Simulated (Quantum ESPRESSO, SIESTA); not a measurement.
A Quantum ESPRESSO input for a self-consistent single point of PdIn (P1, 2 atoms in the cell) (DFT, PBE, plane waves, GBRV 1.5 ultrasoft (PBE) pseudopotentials):

```fortran
&CONTROL
 calculation = 'scf'
 prefix = 'pwscf'
 outdir = './tmp/'
 pseudo_dir = './'
 tprnfor = .true.
 tstress = .true.
/
&SYSTEM
 ibrav = 0
 nat = 2
 ntyp = 2
 ecutwfc = 40
 ecutrho = 320
 occupations = 'smearing'
 smearing = 'gaussian'
 degauss = 0.0099958
/
&ELECTRONS
 conv_thr = 1.0d-10
/
ATOMIC_SPECIES
In   114.8180  in_pbe_v1.4.uspp.F.UPF
Pd   106.4200  pd_pbe_v1.4.uspp.F.UPF
ATOMIC_POSITIONS {angstrom}
In    1.6292282500    1.6196667500    1.6037645000
Pd   -0.0042282500    0.0053332500    0.0212355000
K_POINTS {automatic}
8 8 8  0 0 0
CELL_PARAMETERS {angstrom}
   3.2500000000     0.0000000000     0.0000000000
   0.0000000000     3.2500000000     0.0000000000
   0.0000000000     0.0000000000     3.2500000000
```

Q: Give the SIESTA input for the same structure, mesh, smearing and functional.

A: One input that does it (others would too):

```
# files in the folder: In.psml Pd.psml (PseudoDojo PBE standard)
SystemName  PdIn
SystemLabel PdIn

NumberOfAtoms                2
NumberOfSpecies              2
%block ChemicalSpeciesLabel
  1 49 In
  2 46 Pd
%endblock ChemicalSpeciesLabel
LatticeConstant              1.0 Ang
%block LatticeVectors
     3.250000000    0.000000000    0.000000000
     0.000000000    3.250000000    0.000000000
     0.000000000    0.000000000    3.250000000
%endblock LatticeVectors
AtomicCoordinatesFormat      Bohr
%block AtomicCoordinatesAndAtomicSpecies
     3.078795187    3.060726571    3.030675673  1
    -0.007990234    0.010078382    0.040129279  2
%endblock AtomicCoordinatesAndAtomicSpecies

XC.functional                GGA
XC.authors                   PBE
PAO.BasisSize                DZP
PAO.EnergyShift              0.01 Ry
MeshCutoff                   300 Ry
%block kgrid.MonkhorstPack
    8   0   0  0.0
    0   8   0  0.0
    0   0   8  0.0
%endblock kgrid.MonkhorstPack
OccupationFunction           MP
OccupationMPOrder            0
ElectronicTemperature        1578.21 K

MaxSCFIterations             150
SCF.Mixer.Method             Broyden
SCF.Mixer.Weight             0.1
SCF.Mixer.History            8
SCF.DM.Tolerance             1.0E-04
Diag.ParallelOverK           true
WriteForces                  true
```

Basis, cutoffs, solver keys and any potentials are the target program's own. This input uses DFT, GGA PBE, numerical atomic orbitals DZP, PseudoDojo PBE standard norm-conserving potentials (rewritten from UPF to PSML).

The starting cell has typed, rounded lattice constants, without a prior relaxation at this level. Its atoms were displaced at random from the sites of space group no. 221.
